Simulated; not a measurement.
Start from GaP in the zinc blende structure (space group F-43m, No. 216; a = 5.5060 Å). Axes: x, y, z lie along the cube axes.

Method: PBE (PAW; 420 eV plane waves; spin-orbit coupling left out).

Before the change:

| Item | Result |
|---|---|
| Electron mass | 0.10 mₑ (at Γ) |
| Pressure | 0.1 kbar |

Now apply this change: biaxial strain +0.42 %, plane normal [111], relaxed out of plane (Cartesian); in-plane vectors clamped, the third vector and the atoms free.

Q: Predict the new out-of-plane strain.

A: The out-of-plane strain is -0.17 %.

Q: What happens to the electron mass?

A: The electron mass changes from 0.10 mₑ (at Γ) to 2.0 mₑ along k, 0.13 mₑ across (at L).

Q: Estimate the effect on the energy relative to the base.

A: The energy rises by 0.4 meV/atom.

Q: Estimate the effect on the pressure.

A: The pressure (mean of the normal stresses, compression positive) drops by 5.1 kbar, from 0.1 kbar to -5.0 kbar.

Effective masses come from finite differences of ±0.01 Å⁻¹. Along k means along the line from Γ to the band edge. Stability against distortions was not tested.
